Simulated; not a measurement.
Alloy series in hypothetical Fm-3m WSe2

The parent structure is WSe2 (space group Fm-3m, No. 225; a = 6.266 Å; ferromagnetic; a hypothetical phase, not in the database extracts checked).

The other end (x = 1) is WBr2 (space group Fm-3m, No. 225; a hypothetical phase, not in the database extracts checked): 20.75 Å³/atom, gap 0.60 eV; this end may not be an ambient phase.

Br replaces a fraction x of Se; each row is one arrangement (x, atoms in the cell, starting space group or random), fully relaxed.

The values are results of an electronic-structure code, PBE, PAW, cutoff 420 eV, without spin-orbit coupling, earlier PAW set, not measurements.

Notes on the quantities. mixing energy: to 0.01 eV only: unlike meshes or grids; against an end that may be hypothetical; deviation of the volume from the linear: Vegard-type) interpolation.

| case | largest site moment | mixing energy | deviation of the volume from the linear |
|---|---|---|---|
| base | 1.29 μB | – | – |
| x(Br) = 0.25, 6 atoms, P-4m2 | 1.02 μB | -0.01 eV/atom | +0.5 % |
| x(Br) = 0.5, 6 atoms, P4_2/mmc | 0.65 μB | +0.04 eV/atom | -0.3 % |
| x(Br) = 0.5, 6 atoms, P4/nmm | 0.68 μB | -0.07 eV/atom | +1.3 % |
| x(Br) = 0.75, 6 atoms, P-4m2 | 0.32 μB | -0.01 eV/atom | +0.3 % |

The magnetic state is the one reached from the starting moments; the real material's order can differ, and small cells can't hold many antiferromagnetic ones. These are small ordered cells, not random alloys; other orderings at the same x differ. With W present, leaving out spin-orbit coupling can change the band edges. Whether these cells are dynamically stable was not tested. No Hubbard U is applied, and correlation can decide whether such a compound is a metal.
